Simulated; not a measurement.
The parent structure is Ba₂MgH₆ (space group P-3m1, No. 164; a = 5.695 Å, c = 4.518 Å; a cell from a computed database, its experimental status unchecked).

The values are results of an electronic-structure code, r2SCAN, PAW, cutoff 500 eV, scalar-relativistic without spin-orbit coupling, earlier PAW set, not measurements.

One change was made to it. Results:

The c/a ratio rises by 0.2034 to 0.997; the band gap rises by 0.73 eV to 4.17 eV.

Problem. Name the change that was made.
(A) Mg → Na
(B) Mg → Ca
(C) Ba → Be

Solution. C, Ba → Be. For comparison, the band gap in the other runs: Mg → Na gives zero; Mg → Ca gives 2.62 eV.

No phonon test of stability was made. As relaxed here, MgBe2H6, Ba2NaH6 and Ba2CaH6 are hypothetical phases, not in the database extracts checked. All final runs are without spin polarisation. An odd electron count without spin: Ba2NaH6. MgBe2H6 changed shape or symmetry markedly on relaxing and may have left the parent's structure type.
